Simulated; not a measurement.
Base system: KTaO3 in the cubic perovskite structure (space group Pm-3m, No. 221; a = 3.9520 Å).

Structures relaxed with Kohn–Sham DFT with the LDA functional, run with PAW and 420 eV plane waves, no spin-orbit coupling.

Base:

Simulated powder pattern, Co Kα, λ = 1.79026 Å (kinematic, ideal powder, no thermal factors, no anomalous dispersion; the 14 strongest lines at most, above 2 %, up to 2θ = 90°):

```tsv
2θ (°)	I/Imax (%)	hkl
26.18	70	(100)
37.36	100	(110)
46.20	7.9	(111)
53.87	31	(200)
60.86	31	(210)
67.40	39	(211)
79.68	19	(220)
85.61	16	(300)
```

Modification: an isotropic linear strain of −1.20 %, atoms relaxed at fixed cell.

**Question.** Predict the new powder pattern.

**Answer.** 
Simulated powder pattern, Co Kα, λ = 1.79026 Å (kinematic, ideal powder, no thermal factors, no anomalous dispersion; the 14 strongest lines at most, above 2 %, up to 2θ = 90°):

```tsv
2θ (°)	d (Å)	I/Imax (%)	hkl
26.51	3.905	71	(100)
37.84	2.761	100	(110)
46.79	2.254	8.0	(111)
54.58	1.952	30	(200)
61.68	1.746	31	(210)
68.33	1.594	39	(211)
80.85	1.380	19	(220)
86.91	1.302	16	(221)
```

The indices refer to the base's conventional cell; one index is shown for lines that coincide.

No phonon test of stability was made.
